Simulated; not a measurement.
Start of a relaxation of (AlN)4/(ZnO)4 wurtzite (10-10) superlattice on AlN +3.0%:

```
CELL_PARAMETERS angstrom
      3.22414     0.00000     0.00000
      0.00000     5.16870     0.00000
      0.00000     0.00000    22.19850
ATOMIC_POSITIONS crystal
  Al 0.00000 0.00000 0.00000
  N  0.00000 0.37600 0.00000
  Al 0.50000 0.50000 0.03985
  N  0.50000 0.87600 0.03985
  Al 0.50000 0.00000 0.11956
  N  0.50000 0.37600 0.11956
  Al 0.00000 0.50000 0.15941
  N  0.00000 0.87600 0.15941
  Al 0.00000 0.00000 0.23911
  N  0.00000 0.37600 0.23911
  Al 0.50000 0.50000 0.27896
  N  0.50000 0.87600 0.27896
  Al 0.50000 0.00000 0.35867
  N  0.50000 0.37600 0.35867
  Al 0.00000 0.50000 0.39852
  N  0.00000 0.87600 0.39852
  Zn 0.00000 0.00000 0.48185
  O  0.00000 0.37600 0.48185
  Zn 0.50000 0.50000 0.52533
  O  0.50000 0.87600 0.52533
  Zn 0.50000 0.00000 0.61230
  O  0.50000 0.37600 0.61230
  Zn 0.00000 0.50000 0.65578
  O  0.00000 0.87600 0.65578
  Zn 0.00000 0.00000 0.74274
  O  0.00000 0.37600 0.74274
  Zn 0.50000 0.50000 0.78622
  O  0.50000 0.87600 0.78622
  Zn 0.50000 0.00000 0.87319
  O  0.50000 0.37600 0.87319
  Zn 0.00000 0.50000 0.91667
  O  0.00000 0.87600 0.91667
```

Level of theory: PBE (plane waves to 420 eV, PAW). Spin–orbit coupling is left out. Its k-point mesh 7×5×1, Fermi–Dirac width 0.01 eV.

Held fixed: cell quantities a, b, angles; free forces relaxed under 0.02 eV/Å.

**Question.** What does it relax into, and how much energy is released?

**Answer.** The energy falls by 0.649 eV, and the end has space group Pmc2_1, which the start had and the run cannot lower.

```
CELL_PARAMETERS angstrom
      3.22414     0.00000     0.00000
      0.00000     5.16870     0.00000
      0.00000     0.00000    22.21056
ATOMIC_POSITIONS crystal
  Al 0.00000 0.99357 0.00064
  N  0.00000 0.36146 0.00382
  Al 0.50000 0.48700 0.03963
  N  0.50000 0.86418 0.03723
  Al 0.50000 0.98746 0.11927
  N  0.50000 0.36481 0.12124
  Al 0.00000 0.48663 0.15941
  N  0.00000 0.86475 0.15760
  Al 0.00000 0.98663 0.23911
  N  0.00000 0.36475 0.24092
  Al 0.50000 0.48746 0.27925
  N  0.50000 0.86481 0.27728
  Al 0.50000 0.98700 0.35889
  N  0.50000 0.36418 0.36129
  Al 0.00000 0.49357 0.39788
  N  0.00000 0.86146 0.39470
  Zn 0.00000 0.99211 0.47846
  O  0.00000 0.39384 0.47740
  Zn 0.50000 0.50869 0.52490
  O  0.50000 0.89480 0.52744
  Zn 0.50000 0.00843 0.61213
  O  0.50000 0.39529 0.60988
  Zn 0.00000 0.50958 0.65555
  O  0.00000 0.89541 0.65768
  Zn 0.00000 0.00958 0.74297
  O  0.00000 0.39541 0.74083
  Zn 0.50000 0.50843 0.78638
  O  0.50000 0.89529 0.78863
  Zn 0.50000 0.00869 0.87362
  O  0.50000 0.39480 0.87108
  Zn 0.00000 0.49211 0.92006
  O  0.00000 0.89384 0.92112
```
